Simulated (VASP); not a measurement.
Pd: energy against strain

Pd (fcc, Fm-3m, 14.510 Å³/atom at rest, cube axes along x, y and z) under an equal strain ε along x and y, with z held. PBEsol in VASP (plane waves, PAW), 480 eV, 20×20×20 Γ-centred mesh, Methfessel-Paxton smearing 0.10 eV; the cell holds one atom, so there are no ion positions to relax. All runs are without spin polarisation; stretched Pd is close to ferromagnetism, and a magnetic state wasn't tried.

Here s stands for strain and y for E less E0.

```csv
strain (%),E less E0 (meV/atom)
-1.50,9.60
-1.00,4.23
-0.50,1.08
0.00,0.00
0.50,0.89
1.00,3.64
1.50,8.15
3.00,?
```

The 7 complete rows are fitted with a parabola, y against s. Least squares gives y = -0.003 - 0.4086·s + 3.9448·s². Residuals (row less fit): 0.114, -0.120, -0.107, 0.003, 0.111, 0.107, -0.110; standard error 0.137 (degrees of freedom: 4). Twice the quadratic coefficient over the volume, 2 × 3.9448 meV × 10⁴ × 0.1602 / 14.510 Å³, is the elastic constants 2(C11 + C12) = 871 ± 13 GPa.

### Question
What does the fit predict for y at s = 3.00, and how far is the calculated value from it?

### Answer
y = -0.003 - 0.4086 × 3.0 + 3.9448 × 3.0² = 34.274 meV/atom. The calculation gives 31.14 meV/atom, 3.134 meV/atom below the prediction (10.1 % of the range of y in the table). The row lies outside the fitted rows, so this is an extrapolation. From the scatter of the fitted rows alone, a prediction at this place has a standard error of 0.523 meV/atom, so the miss is 6.0 times that.

One order more, fitted to all 13 runs of the series, follows each within 0.03, so the miss is the next term of a smooth law. In a metal these values are sensitive to mesh and smearing; energies are taken to zero smearing, stresses follow the free energy. Rows are the converged runs of the series near zero and its far end; series whose fitted rows scatter by over a few per cent of the range, as at a crossing or softening among them, aren't shown in this form. Most that stay on the fit to the last digits aren't either.
